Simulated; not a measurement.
The parent structure is YN in the rock salt structure (space group Fm-3m, No. 225; a = 4.856 Å). Axes: x, y, z lie along the cube axes.

Method: DFT with PBEsol, PAW potentials and a 420 eV plane-wave cutoff, without spin-orbit coupling.

Strains are applied to the cell and any free atomic positions relax; under biaxial strain the out-of-plane vector relaxes too.

One change was made to it. Results:

The energy increases by 3.5 meV/atom; the band gap becomes zero (base: 0.08 eV); the pressure (mean of the normal stresses, compression positive) goes from zero to 2.7 GPa; the shortest interatomic distance shrinks by 0.035 Å to 2.393 Å.

Task: What was done to the base?
A) isotropic strain −3.00 %
B) biaxial strain −0.63 %, plane normal [001], relaxed out of plane
C) uniaxial strain ε_yy = +0.80 %
D) strain tensor (xx, yy, zz, yz, xz, xy) = (−2.27, −1.45, +1.38, +0.39, +0.55, −0.85) %
E) uniaxial strain ε_zz = −1.45 %

Result: E, uniaxial strain ε_zz = −1.45 %. For comparison, the energy relative to the base in the other runs: biaxial strain −0.63 %, plane normal [001], relaxed out of plane gives +1.4 meV/atom; strain tensor (xx, yy, zz, yz, xz, xy) = (−2.27, −1.45, +1.38, +0.39, +0.55, −0.85) % gives +17 meV/atom; uniaxial strain ε_yy = +0.80 % gives +1.0 meV/atom; isotropic strain −3.00 % gives +68 meV/atom.

A case with no gap was solved on a k-mesh chosen for an insulator, which is coarse for it. Whether these cells are dynamically stable was not tested. The final runs are not spin-polarised. Gaps under 0.05 eV, about the width of the smearing, are given as zero. A zero or small gap of YN can be the functional's error rather than a property of the material.
